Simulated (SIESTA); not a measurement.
# Short convergence ladders for GaSb (R3m, 2 atoms in the cell)

```
CELL_PARAMETERS angstrom
      0.00000     3.06525     3.06525
      3.06525     0.00000     3.06525
      3.06525     3.06525     0.00000
ATOMIC_POSITIONS crystal
  Ga 0.00471 0.00471 0.00471
  Sb 0.25000 0.25000 0.25000
```

Base method: GGA PBEsol, numerical atomic orbitals TZP, PseudoDojo PBEsol standard norm-conserving potentials (rewritten from UPF to PSML) (SIESTA).

Base settings: XC.functional = GGA; XC.authors = PBEsol; potentials = PseudoDojo PBEsol standard; PAO.BasisSize = TZP; PAO.EnergyShift = 0.01 Ry; MeshCutoff = 300 Ry; kgrid.MonkhorstPack = 6 6 6; OccupationFunction = FD; ElectronicTemperature = 0.02 eV; MaxSCFIterations = 150.

Core times come from one kind of shared machine, to one figure; runs under 30 s give none.

**Shifted k-point meshes**

Shifted meshes do not hold Γ, so a gap read on them misses any band edge there.

Only quantities that move along the ladder and can be compared are tabulated.

```csv
kgrid.MonkhorstPack,free energy less the last step's (meV/atom),pressure (GPa),largest difference of a force vector from the last step's (eV/Å),gap on the mesh (eV),core time / last (rough)
2 2 2 shifted by 0.5 0.5 0.5,82.63,0.16,0.644,1.428,–
4 4 4 shifted by 0.5 0.5 0.5,3.49,0.03,0.001,0.738,–
6 6 6 shifted by 0.5 0.5 0.5,0.80,0.06,0.020,0.542,0.2
8 8 8 shifted by 0.5 0.5 0.5,0.30,0.07,0.011,0.464,0.2
10 10 10 shifted by 0.5 0.5 0.5,0.12,0.08,0.005,0.426,0.3
12 12 12 shifted by 0.5 0.5 0.5,0.05,0.08,0.002,0.377,0.3
15 15 15 shifted by 0.5 0.5 0.5,0.00,0.08,0.000,0.263,1
```

Coarsest kgrid.MonkhorstPack that holds the free energy within 2 meV/atom of the last step, with all finer ones: 6 6 6 shifted by 0.5 0.5 0.5, at about 0.2 of the last step's time; the step before is off by 3.5 meV/atom.

**The k-point mesh at a smearing width of 0.3 eV**

In this ladder: ElectronicTemperature = 0.3 eV.

Only quantities that move along the ladder and can be compared are tabulated.

| kgrid.MonkhorstPack | free energy less the last step's (meV/atom) | pressure (GPa) | largest difference of a force vector from the last step's (eV/Å) | core time / last (rough) |
|---|---|---|---|---|
| 3 3 3 | 268.51 | 2.35 | 0.057 | 0.2 |
| 4 4 4 | 80.46 | 1.03 | 0.027 | – |
| 5 5 5 | 26.97 | 0.62 | 0.016 | – |
| 7 7 7 | 3.54 | 0.38 | 0.006 | 0.2 |
| 15 15 15 | 0.00 | 0.31 | 0.000 | 1 |
| 18 18 18 | 0.00 | 0.31 | 0.000 | 1 |

Coarsest kgrid.MonkhorstPack that holds the pressure within 0.2 GPa of the last step, with all finer ones: 7 7 7, at about 0.2 of the last step's time; the step before is off by 0.31 GPa.

Coarsest kgrid.MonkhorstPack that holds the free energy within 0.5 meV/atom of the last step, with all finer ones: 15 15 15; the step before is off by 3.5 meV/atom.

Coarsest kgrid.MonkhorstPack that holds the forces within 0.01 eV/Å of the last step, with all finer ones: 7 7 7, at about 0.2 of the last step's time; the step before is off by 0.016 eV/Å.

**The SCF threshold**

In this ladder: SCF.DM.Tolerance = default; SCF.DM.Converge = false; SCF.H.Converge = false; SCF.FreeE.Converge = true.

The mesh stays at the base's, so the ladder's end is converged at best in this setting alone.

Only quantities that move along the ladder and can be compared are tabulated.

| SCF.FreeE.Tolerance | free energy less the last step's (meV/atom) | pressure (GPa) | core time / last (rough) |
|---|---|---|---|
| 1.0E-01 eV | 65.51 | -1.18 | – |
| 1.0E-02 eV | 0.48 | 0.27 | – |
| 1.0E-03 eV | 0.48 | 0.27 | – |
| 1.0E-05 eV | 0.00 | 0.19 | 0.5 |
| 1.0E-07 eV | 0.00 | 0.19 | 0.4 |
| 1.0E-10 eV | 0.00 | 0.19 | 1 |

Coarsest SCF.FreeE.Tolerance that holds the free energy within 1 meV/atom of the last step, with all finer ones: 1.0E-02 eV; the step before is off by 66 meV/atom.

Coarsest SCF.FreeE.Tolerance that holds the pressure within 0.05 GPa of the last step, with all finer ones: 1.0E-05 eV; the step before is off by 0.07 GPa.

On the base run: the starting cell has typed, rounded lattice constants, without a prior relaxation at this level. Its lattice was rescaled by up to half a per cent. One atom was moved a little off its site on purpose. Spin-orbit coupling is off. Values carry the incompleteness of an atom-centred basis. The run gives no clean gap (levels at the Fermi energy touch, overlap or are partly filled at this smearing), which alone does not show that the compound is a metal.

Left out of this page: 1 run of the series stopped by limits of time or memory.
